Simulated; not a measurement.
Take TiB₂ (space group P6/mmm, No. 191; relaxed with 0.1 eV smearing) as the base.

```xyz
3
Lattice="3.0324 0.0000 0.0000 -1.5162 2.6261 0.0000 0.0000 0.0000 3.2238" Properties=species:S:1:pos:R:3 pbc="T T T"
Ti     0.0000     0.0000     0.0000
B      1.5162     0.8754     1.6119
B      0.0000     1.7507     1.6119
```

Cartesian axes are those of the cell as printed.

The values are results of PBE (plane waves to 420 eV, PAW, spin-orbit coupling left out), not measurements.

It is then changed as follows: uniaxial strain ε_xx = +2.50 %, all other strain components held at zero, atoms relaxed at fixed cell.

### Question
Predict the stress tensor and what it implies for the stiffness.

### Answer
Stress of the strained cell less that of the base (GPa, compression positive):
```
  -15.1     0.0     0.0
    0.0    -1.5     0.0
    0.0     0.0    -2.3
```

Then −Δσ_ii/ε with ε = 0.0250 gives secant stiffness values (nonlinear terms included at this strain): C11 ≈ 606 GPa, C12 ≈ 60 GPa and C13 ≈ 92 GPa.

As a check, the harmonic strain energy −½ V₀ Δσ:ε is 10 meV/atom; the computed energy rise is 10 meV/atom.

No phonon test of stability was made. The final runs are not spin-polarised.

The program is a quantum-chemistry and plane-wave code.
